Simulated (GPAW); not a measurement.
## Convergence series on Ru (P6_3/mmc, 4 atoms in the cell)

```
CELL_PARAMETERS angstrom
      2.66943     0.00000     0.00000
     -1.33471     2.31179     0.00000
      0.00000     0.00000     8.58890
ATOMIC_POSITIONS crystal
  Ru 0.00000 0.00000 0.00000
  Ru 0.00000 0.00000 0.50000
  Ru 0.33333 0.66667 0.25000
  Ru 0.66667 0.33333 0.75000
```

Computed with PBE, GPAW PAW datasets PBE (gpaw-data 1.0.1) (plane waves; GPAW).

The starting cell was generated: these elements placed on a structure prototype, without a prior relaxation; it need not be a known phase or ordering of this composition. Its lattice was rescaled by a random factor within 2.5 % of one. Spin polarisation is off. In the base run, with a pressure of about 13 GPa the cell is away from its equilibrium volume at this level.

Held fixed: mode = pw; ecut = 550 eV; xc = PBE; mesh shift (steps) = 0 0 0; occupations.name = methfessel-paxton; occupations.width = 0.1 eV; occupations.order = 1; nbands = -8; convergence.density = 1e-05 e/electron; convergence.energy = 1e-05 eV/electron; symmetry.symmorphic = false; symmetry.tolerance = 0.0005; maxiter = 100.

ΔF is the free energy per atom less that of the last row (22 22 6).

| kpts | ΔF (meV/atom) | pressure (GPa) | k-points | plane waves |
|---|---|---|---|---|
| 1 1 1 | -216.4 | 69.80 | 1 | 773 |
| 3 3 1 | 588.3 | 24.12 | 3 | 1561 |
| 4 4 1 | -137.8 | 10.12 | 4 | 1566 |
| 4 4 2 | -21.5 | 12.92 | 8 | 1566 |
| 5 5 2 | -73.6 | 11.14 | 10 | 1565 |
| 7 7 2 | 1.51 | 13.02 | 16 | 1567 |
| 8 8 2 | -27.6 | 12.53 | 20 | 1566 |
| 10 10 3 | 20.3 | 13.14 | 28 | 1566 |
| 11 11 3 | 4.0 | 12.98 | 32 | 1571 |
| 13 13 4 | 7.1 | 12.89 | 63 | 1567 |
| 16 16 5 | 2.6 | 12.86 | 90 | 1568 |
| 19 19 5 | 1.41 | 12.82 | 120 | 1567 |
| 22 22 6 | 0.00 | 12.84 | 208 | 1571 |

With Γ alone (1 1 1) the wavefunctions are real, so only about half of the plane waves are stored.

Pressure within 0.5 GPa of the last row: from kpts = 7 7 2 on; the one before it is off by 1.7 GPa. The value it settles on is 12.8 GPa at this level of theory and with the other settings as held.

Energy within 5 meV/atom of the last row: from kpts = 16 16 5 on; the one before it is off by 7.1 meV/atom.
